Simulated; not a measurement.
# Response to strain and stress in SnTe

Take SnTe in the rock salt structure (space group Fm-3m, No. 225; a = 6.409 Å) as the base. Axes: x, y, z lie along the cube axes.

Strains are applied to the cell and any free atomic positions relax; under biaxial strain the out-of-plane vector relaxes too; under stress the whole cell relaxes.

All numbers come from plane-wave PAW DFT at the PBE level (unnamed code 420 eV), without spin-orbit coupling.

Candidates:
(a) uniaxial stress, 1 GPa compression along z
(b) biaxial strain +1.55 %, plane normal [001], relaxed out of plane
(c) isotropic strain +1.49 %

For the base:

```
Property   Result
--------  -------
Band gap  0.05 eV
```

Q: Order them by band gap, highest first.

A: (c) isotropic strain +1.49 % (0.17 eV), (b) biaxial strain +1.55 %, plane normal [001], relaxed out of plane (0.12 eV), (a) uniaxial stress, 1 GPa compression along z (zero)

Spin-orbit coupling, missing from the scalar runs, can matter with Te. Beyond what the load breaks, stability against distortions was not tested. All final runs are without spin polarisation. Gaps under 0.05 eV, about the width of the smearing, are given as zero. The zero or small gap of SnTe can change with the level of theory.
